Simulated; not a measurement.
**Fe: pressure 5 GPa**

The reference is Fe in the hcp (Mg type) structure (space group P6_3/mmc, No. 194; a = 2.4289 Å, c = 3.8416 Å; non-magnetic; a cell from a computed database, its experimental status unchecked).

Modification: a hydrostatic pressure of 5 GPa.

Method: DFT with PBEsol, PAW potentials and a 420 eV plane-wave cutoff, no SOC. Γ-centred 22×22×12 mesh, Fermi–Dirac width 0.05 eV.

The volume per atom shrinks by 0.145 Å³ to 9.67 Å³ and the density increases by 0.14 g/cm³ (9.45 g/cm³ → 9.59 g/cm³). The lattice parameter a drops by 0.012 Å (2.429 Å → 2.417 Å) and the c/a ratio stays 1.582. The shortest interatomic distance decreases by 0.011 Å (2.378 Å → 2.367 Å) and the enthalpy H = E + PV relative to the base's energy amounts to +0.30 eV/atom. The band gap remains zero.

Final structure:

```
CELL_PARAMETERS angstrom
      2.41650     0.00000     0.00000
     -1.20825     2.09275     0.00000
      0.00000     0.00000     3.82354
ATOMIC_POSITIONS crystal
  Fe 0.33333 0.66667 0.25000
  Fe 0.66667 0.33333 0.75000
```

Load acts through the strain it causes; cell and atoms are relaxed under it. Stability against distortions was not tested. No other phases were tried under pressure. Starting moments died away, wholly or in part, for the base; another magnetic solution may exist. The final runs are not spin-polarised. This is not the structure that Fe has at room temperature and ambient pressure.
